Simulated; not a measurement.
## Zinc-blende RbCl (model structure)

Computed with PBE (PAW).

Settings: plane-wave cutoff 500 eV, 8×8×8 k mesh, gaussian smearing 0.02 eV, scalar-relativistic PAW data made under PBE.

Cell (relaxed at this level):

```yaml
crystal:
  lattice:
    - [0.00000, 3.70905, 3.70905]
    - [3.70905, 0.00000, 3.70905]
    - [3.70905, 3.70905, 0.00000]
  atoms:
    - { symbol: Rb, position: [0.00000, 0.00000, 0.00000] }
    - { symbol: Cl, position: [0.25000, 0.25000, 0.25000] }
```

| Quantity | Value |
|---|---|
| band gap | 4.45 eV (on the SCF k mesh) |

Note: the cell keeps the symmetry of its start, so it can be a saddle point.

Spin–orbit coupling is not included.

The result took about 25 core-seconds (a rough figure).

A model structure was made by putting elements into a prototype or built by hand; it is no filed structure, need not be a known phase, and can be a saddle point held by its symmetry.
